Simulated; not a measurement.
Starting structure for the (111)B surface of zinc-blende InP, P-terminated, 2x2 with 3 OH on 4 top atoms (bottom of the slab: 3 H on 4 bottom sites).

```
CELL_PARAMETERS angstrom
      8.42871     0.00000     0.00000
     -4.21436     7.29948     0.00000
      0.00000     0.00000    31.50000
ATOMIC_POSITIONS crystal
  In 0.33333 0.16667 0.31423
  In 0.83333 0.16667 0.31423
  In 0.33333 0.66667 0.31423
  In 0.83333 0.66667 0.31423
  P  0.16667 0.33333 0.34154
  P  0.66667 0.33333 0.34154
  P  0.16667 0.83333 0.34154
  P  0.66667 0.83333 0.34154
  In 0.16667 0.33333 0.42347
  In 0.66667 0.33333 0.42347
  In 0.16667 0.83333 0.42347
  In 0.66667 0.83333 0.42347
  P  0.00000 0.00000 0.45078
  P  0.50000 0.00000 0.45078
  P  0.00000 0.50000 0.45078
  P  0.50000 0.50000 0.45078
  In 0.00000 0.00000 0.53271
  In 0.50000 0.00000 0.53271
  In 0.00000 0.50000 0.53271
  In 0.50000 0.50000 0.53271
  P  0.33333 0.16667 0.56002
  P  0.83333 0.16667 0.56002
  P  0.33333 0.66667 0.56002
  P  0.83333 0.66667 0.56002
  In 0.33333 0.16667 0.64195
  In 0.83333 0.16667 0.64195
  In 0.33333 0.66667 0.64195
  In 0.83333 0.66667 0.64195
  P  0.16667 0.33333 0.66926
  P  0.66667 0.33333 0.66926
  P  0.16667 0.83333 0.66926
  P  0.66667 0.83333 0.66926
  H  0.33333 0.16667 0.25741
  H  0.83333 0.16667 0.25741
  H  0.33333 0.66667 0.25741
  O  0.16667 0.33333 0.72418
  H  0.25921 0.33333 0.74259
  O  0.66667 0.33333 0.72418
  H  0.75921 0.33333 0.74259
  O  0.16667 0.83333 0.72418
  H  0.25921 0.83333 0.74259
```

These are PBE (plane waves to 420 eV, PAW) values and carry that method's errors.

Set-up: 41 atoms, 15.3 Å thick at the start with caps and adatoms; mesh 3x3x1; 0.025 eV smearing; dipole correction on; 8 atoms held, the rest relaxed; no symmetry held; no spin, no spin-orbit, no U. Held atoms (counted from 1): 9, 10, 11, 12, 13, 14, 15, 16.

Question: Which atoms move most when this structure relaxes, how far, and what energy is gained?

Answer: the energy falls by 1.46 eV. It is one candidate, not shown to be the stable structure of the face. Moves over a fifth of the largest (Å, atoms counted from 1):

```json
[
 {"atom": "H41", "Δx": "-0.06", "Δy": "0.46", "Δz": "-0.38"},
 {"atom": "In4", "Δx": "0.00", "Δy": "0.00", "Δz": "0.53"},
 {"atom": "H37", "Δx": "-0.01", "Δy": "0.34", "Δz": "-0.38"},
 {"atom": "H39", "Δx": "-0.32", "Δy": "0.25", "Δz": "-0.25"},
 {"atom": "P32", "Δx": "-0.04", "Δy": "-0.03", "Δz": "0.38"},
 {"atom": "O38", "Δx": "-0.27", "Δy": "-0.17", "Δz": "-0.16"},
 {"atom": "In26", "Δx": "-0.02", "Δy": "-0.20", "Δz": "0.06"},
 {"atom": "In28", "Δx": "-0.18", "Δy": "0.08", "Δz": "0.07"},
 {"atom": "O36", "Δx": "-0.05", "Δy": "-0.03", "Δz": "-0.16"},
 {"atom": "O40", "Δx": "-0.04", "Δy": "-0.03", "Δz": "-0.16"},
 {"atom": "In27", "Δx": "0.14", "Δy": "0.07", "Δz": "-0.01"},
 {"atom": "In1", "Δx": "-0.06", "Δy": "0.03", "Δz": "-0.11"},
 {"atom": "In2", "Δx": "0.06", "Δy": "0.03", "Δz": "-0.12"},
 {"atom": "In3", "Δx": "0.00", "Δy": "-0.07", "Δz": "-0.11"},
 {"atom": "P29", "Δx": "-0.03", "Δy": "0.01", "Δz": "-0.12"},
 {"atom": "P31", "Δx": "0.00", "Δy": "-0.04", "Δz": "-0.11"}
]
```

Path of the relaxation:

```tsv
step	E − E_final (eV)
1	1.460
3	0.200
4	0.087
6	0.012
10	0.005
12	0.001
14	0.001
17	0.000
```
